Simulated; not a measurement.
Functionals compared on the (100) surface of rock-salt TaC, Mg on all Ta sites of the top plane (bottom of the slab: a bare face, its two planes held), in the program (plane waves, PAW). The structure was relaxed with PBE; the other rows are single points on it. Cutoff 420 eV (500 eV for r2SCAN).

Set-up: 12 atoms, 11.0 Å thick at the start; mesh 12x12x1; 0.1 eV smearing; dipole correction on; 4 atoms held, the rest relaxed; symmetry of the start imposed; no spin, no spin-orbit, no U. In PBE it lies 0.33 eV a 1x1 cell over the lowest computed structure of the same composition (Mg on all Ta sites of the second plane). These notes are the PBE run's.

```tsv
functional	work function of the top face (eV)	rough cost of the single point
PBE	4.14	–
RPBE	…	about 60 core-seconds (a rough figure)
r2SCAN	4.20	roughly 90 core-seconds
```

Complete the blanks.


- RPBE, work function of the top face (eV): 3.99

The program is a first-principles code.
